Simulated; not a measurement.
A structure of MoTe2 on MoTe2 on MoTe2 on MoTe2 (MoTe2 trigonal-prismatic (1H); facing atoms over hollows or bridges) off equilibrium:

```
CELL_PARAMETERS angstrom
      3.50361     0.00000     0.00000
     -1.75181     3.03422     0.00000
      0.00000     0.00000    41.78000
ATOMIC_POSITIONS crystal
  Te 0.66667 0.33333 0.21541
  Mo 0.33333 0.66667 0.25874
  Te 0.66667 0.33333 0.30206
  Te 0.00000 0.00000 0.37626
  Mo 0.66667 0.33333 0.41958
  Te 0.00000 0.00000 0.46290
  Te 0.33333 0.66667 0.53710
  Mo 0.00000 0.00000 0.58042
  Te 0.33333 0.66667 0.62374
  Te 0.66667 0.33333 0.69794
  Mo 0.33333 0.66667 0.74126
  Te 0.66667 0.33333 0.78459
```

Level of theory: PBE+D3(BJ) (plane waves to 420 eV, PAW). Scalar-relativistic, without spin–orbit coupling; the runs are not spin-polarised. Its k-point mesh 9×9×1, Fermi–Dirac width 0.01 eV. A dipole correction is on.

What forces act on the atoms (eV/Å, in the order given)?


| atom | Fx | Fy | Fz |
|---|---|---|---|
| Te1 | 0.000 | 0.000 | -0.091 |
| Mo2 | 0.000 | 0.000 | 0.052 |
| Te3 | 0.000 | 0.000 | -0.055 |
| Te4 | 0.000 | 0.000 | 0.005 |
| Mo5 | 0.000 | 0.000 | 0.099 |
| Te6 | 0.000 | 0.000 | -0.101 |
| Te7 | 0.000 | 0.000 | 0.002 |
| Mo8 | 0.000 | 0.000 | 0.099 |
| Te9 | 0.000 | 0.000 | -0.103 |
| Te10 | 0.000 | 0.000 | -0.008 |
| Mo11 | 0.000 | 0.000 | 0.047 |
| Te12 | 0.000 | 0.000 | 0.055 |
